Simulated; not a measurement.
Start of a relaxation of hcp Ti (0 0 1) on wurtzite ZnO (1 1 0) (film strained to the substrate, faces as cut), prepared with a machine-learned potential:

```xyz
48
Lattice="5.6802 0.0000 -0.0097 0.0000 5.2938 0.1004 -2.4088 0.0164 22.8867" Properties=species:S:1:pos:R:3 pbc="T T T"
Zn     5.3155     2.6197     0.9529
Zn     3.2181     0.0285     0.8877
O      5.2951     4.7229     1.1733
O      3.0342     2.0878     1.0284
Zn     2.3222     2.7569     2.7650
Zn     0.5211     0.0987     2.7316
O      2.4014     4.7436     2.7720
O      0.4387     2.0859     2.7519
Zn     5.1938     2.7157     4.3883
Zn     3.3375     0.0677     4.3203
O      5.2335     4.7194     4.4414
O      3.2983     2.0737     4.3737
Zn     2.3765     2.6777     6.0446
Zn     0.4989     0.0304     6.0052
O      2.3976     4.6853     6.0716
O      0.4786     2.0377     6.0320
Zn    -0.4449     2.6301     7.7107
Zn     3.3359    -0.0164     7.6429
O     -0.4471     4.6372     7.7303
O      3.3375     1.9911     7.6623
Zn     2.4152     2.5785     9.3525
Zn     0.4891    -0.0683     9.3120
O      2.3823     4.5819     9.3571
O      0.5219     1.9354     9.3170
Zn    -0.3884     2.5163    11.0061
Zn     3.3000    -0.1338    10.9437
O     -0.5018     4.4998    10.9801
O      3.4169     1.8501    10.9139
Zn     2.7863     2.3542    12.7575
Zn     0.1231    -0.2742    12.7202
O      2.2889     4.4047    12.5933
O      0.6361     1.7752    12.5608
Ti     3.6650     1.5859    15.0803
Ti     0.6333     1.9004    14.4584
Ti     2.3442     4.5512    14.4862
Ti    -0.6718     4.2407    15.1560
Ti     2.1272     2.8668    16.7635
Ti    -0.6551     2.5394    17.2699
Ti     0.9569     5.4859    16.8212
Ti     3.7351     5.2019    17.3262
Ti    -1.6159     0.9198    19.8014
Ti     1.1029     1.5008    19.1968
Ti     2.1361     4.1451    19.2809
Ti    -0.8397     3.5538    19.8421
Ti     2.4686     2.3734    21.3371
Ti    -0.2327     2.3785    22.2395
Ti     0.7397     5.0394    21.3508
Ti    -2.1309     5.0452    22.3019
```

Computed with PBE (plane waves to 420 eV, PAW). No spin–orbit coupling; the runs are not spin-polarised. Its k-point mesh 5×5×1, Fermi–Dirac width 0.05 eV.

Held fixed: cell quantities a, b, gamma; free forces relaxed under 0.04 eV/Å.

### Question
What does it relax into, and how much energy is released?

### Answer
The energy falls by 1.440 eV, and the end has space group P1.

```xyz
48
Lattice="5.6802 -0.0001 -0.0057 0.0002 5.2901 0.2225 -2.3923 0.5386 23.1855" Properties=species:S:1:pos:R:3 pbc="T T T"
Zn     5.5488     2.7933     1.1140
Zn     3.1268     0.2036     0.9385
O      5.3280     4.9873     1.3985
O      3.3491     2.4328     1.1546
Zn     2.4710     2.9659     2.9150
Zn     0.6114     0.3073     2.8503
O      2.5066     4.9633     2.9819
O      0.5741     2.3063     2.9070
Zn     5.3091     2.8938     4.5561
Zn     3.4459     0.2486     4.4253
O      5.3334     4.8932     4.6431
O      3.4194     2.2530     4.4994
Zn     2.4859     2.8189     6.1885
Zn     0.6025     0.1741     6.0954
O      2.4954     4.8246     6.2583
O      0.5935     2.1779     6.1566
Zn    -0.3495     2.7482     7.8199
Zn     3.4351     0.1026     7.7054
O     -0.3524     4.7508     7.9213
O      3.4377     2.1073     7.7994
Zn     2.5051     2.6757     9.4771
Zn     0.5936     0.0330     9.3604
O      2.4801     4.6774     9.5403
O      0.6187     2.0322     9.4194
Zn    -0.3122     2.6094    11.0622
Zn     3.4014    -0.0398    10.9717
O     -0.3891     4.6033    11.1826
O      3.4860     1.9553    11.0802
Zn     2.8778     2.3448    12.9062
Zn     0.2562    -0.2738    12.7505
O      2.4322     4.5019    12.7622
O      0.6884     1.9055    12.6179
Ti     3.7582     1.7788    15.4229
Ti     0.7241     1.8261    14.4464
Ti     2.3547     4.5717    14.5957
Ti    -0.6237     4.3721    15.4799
Ti     1.7112     2.9661    17.0593
Ti    -1.0860     3.0824    17.8158
Ti     0.3556     5.7437    17.3609
Ti     3.2926     5.5608    17.6235
Ti    -2.3835     1.6869    19.9939
Ti     0.5152     1.9487    19.6036
Ti     1.8217     4.3901    19.3918
Ti    -1.0588     4.4979    20.1925
Ti     2.3501     3.1815    21.7420
Ti    -0.0998     3.1291    22.8015
Ti     1.0276     5.7145    21.7203
Ti    -1.9237     5.8538    22.9682
```
